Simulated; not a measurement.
We consider L1₀ (CuAu-type) FePt, described by PBEsol (PAW).

Settings: plane-wave cutoff 520 eV, 24×24×18 k mesh (along the axes of the cell as run), Fermi–Dirac smearing of 0.054 eV width, spin-polarised with parallel moments, scalar-relativistic PAW data made under PBE.

Computed at the level's own relaxed cell.

Hill averages of the elastic tensor: K = 231.7 GPa, G = 109.6 GPa. Volume 13.420 Å³/atom, mean atomic mass 125.465 u.

Work out the density, the sound velocities of a polycrystal and the elastic Debye temperature at this level.

ρ = 1.66054 × 125.465/13.420 = 15.525 g/cm³. v_l = √[(K + 4G/3)/ρ] = 4.933 km/s and v_t = √(G/ρ) = 2.657 km/s. The mean follows from 3/v_m³ = 1/v_l³ + 2/v_t³: v_m = 2.966 km/s. Θ_D = (ħ/k_B) v_m (6π²/V)^(1/3) = 76.38 K Å s/km × 2.966 × 1.6402 Å⁻¹ = 372 K, counting all atoms of the cell.
